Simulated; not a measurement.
**A computed series for NaFeAs: pressure series**

The parent structure is NaFeAs (space group P4/nmm, No. 129; a = 3.8624 Å, c = 6.8562 Å; non-magnetic; a cell from a computed database, its experimental status unchecked).

Cell and atoms are relaxed at each pressure.

Computed with DFT with PBEsol, PAW potentials and a 420 eV plane-wave cutoff, no spin-orbit coupling.

| variant | shortest interatomic distance | c/a ratio |
|---|---|---|
| base | 4.365 bohr | 1.775 |
| pressure −2 GPa | 4.374 bohr | 1.872 |
| pressure −1 GPa | 4.372 bohr | 1.799 |
| pressure 0.3 GPa | 4.363 bohr | 1.771 |
| pressure 0.7 GPa | 4.360 bohr | 1.765 |
| pressure 1.5 GPa | 4.355 bohr | 1.755 |
| pressure 3 GPa | 4.344 bohr | 1.742 |
| pressure 5 GPa | 4.331 bohr | 1.731 |
| pressure 7.5 GPa | 4.316 bohr | 1.722 |
| pressure 10 GPa | 4.301 bohr | 1.717 |

Load acts through the strain it causes; cell and atoms are relaxed under it. No phonon test of stability was made. Competing high-pressure phases were not computed. Starting moments died away, wholly or in part, for the base; another magnetic solution may exist. All final runs are without spin polarisation. NaFeAs has a high density of states at the Fermi level and may be magnetic at this level.
